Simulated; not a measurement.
Results of r²SCAN (PAW) for Al12W (Im-3, No. 204).

Numerical settings: plane-wave cutoff 600 eV, 12×12×12 k mesh, Fermi–Dirac smearing of 0.049 eV width, no spin polarisation, scalar-relativistic PAW data made under PBE.

Computed at the level's own relaxed cell.

Elastic tensor (GPa, Voigt notation, ions relaxed):

```
  179.1    54.1    54.1     0.0     0.0     0.0
   54.1   179.1    54.1     0.0     0.0     0.0
   54.1    54.1   179.1     0.0     0.0     0.0
    0.0     0.0     0.0    63.7     0.0     0.0
    0.0     0.0     0.0     0.0    63.7     0.0
    0.0     0.0     0.0     0.0     0.0    63.7
```

Worked from these constants: the tetragonal shear constant is C′ = (C11 − C12)/2 = 62.5 GPa against C44 = 63.7 GPa, so the two shears are almost equally stiff, too close to rank from one mesh and smearing. The Zener ratio C44/C′ is 1.02 (1 for an isotropic solid), and the Cauchy pressure C12 − C44 is -9.6 GPa. With C11 + 2C12 = 287.3 GPa all three Born conditions hold; they don't test modes at the zone boundary.

Spin–orbit coupling is not included.

Static lattice: no zero-point or thermal effects.
